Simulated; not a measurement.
**BaTiO3, carrier doping**

Consider BaTiO3 (space group R3m, No. 160; a = 5.727 Å, c = 7.071 Å (hexagonal axes)).

Carriers are added at fixed cell with a uniform background; the Fermi–Dirac width is that of 300 K.

Level of theory: PBE, PAW, 420 eV (scalar-relativistic without spin-orbit coupling), earlier PAW set.

Notes on the quantities. Fermi level from band edge: Fermi level relative to the doped band's edge (positive inside the band; to 0.05 eV).

```json
[
 {"case": "undoped", "gap between the host's bands": "2.63 eV", "gap character": "indirect, T → Γ–S₀ (14 % along)", "Fermi level from band edge": "–"},
 {"case": "electrons 3.0×10^21 cm⁻³", "gap between the host's bands": "2.13 eV", "gap character": "indirect, T → Γ", "Fermi level from band edge": "+0.25 eV"},
 {"case": "electrons 2.0×10^22 cm⁻³", "gap between the host's bands": "3.24 eV", "gap character": "direct at Γ", "Fermi level from band edge": "+1.05 eV"},
 {"case": "holes 3.0×10^21 cm⁻³", "gap between the host's bands": "2.63 eV", "gap character": "–", "Fermi level from band edge": "+0.10 eV"},
 {"case": "holes 2.0×10^22 cm⁻³", "gap between the host's bands": "2.49 eV", "gap character": "indirect, H₀ → Γ", "Fermi level from band edge": "+0.35 eV"}
]
```

Carriers are added with a uniform compensating background; total energy and stress of such cells depend on the potential's zero and are not compared; many-body gap narrowing is missing at this level. Whether these cells are dynamically stable was not tested. The final runs are not spin-polarised. This is not the structure that BaTiO3 has at room temperature and ambient pressure.
